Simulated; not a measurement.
## Effect of holes 5.0×10^21 cm⁻³ on La2O3

Take La₂O₃ (space group P-3m1, No. 164; a = 3.9404 Å, c = 6.1883 Å) as the base.

Now apply this change: hole doping at 5.0×10^21 cm⁻³ (0.416 per cell), with a uniform compensating background at fixed cell, the atoms relaxed, and a 300 K Fermi–Dirac width.

Calculations: plane-wave PAW DFT at the PBE level (unnamed code 420 eV), no spin-orbit coupling, earlier PAW set. Settings: 14×14×8 k-points, 0.0259 eV Fermi–Dirac smearing.

The gap between the host's bands grows by 0.244 eV, from 3.83 eV to 4.08 eV and the gap character changes from indirect, L → M to indirect, H–A (21 % along) → M. The Fermi level relative to the doped band's edge (positive inside the band; to 0.05 eV) comes out as +0.10 eV.

Carriers are added with a uniform compensating background; total energy and stress of such cells depend on the potential's zero and are not compared; many-body gap narrowing is missing at this level. The runs are not spin-polarised, though holes in narrow O 2p bands can turn magnetic; stability against this and against distortions was not tested.
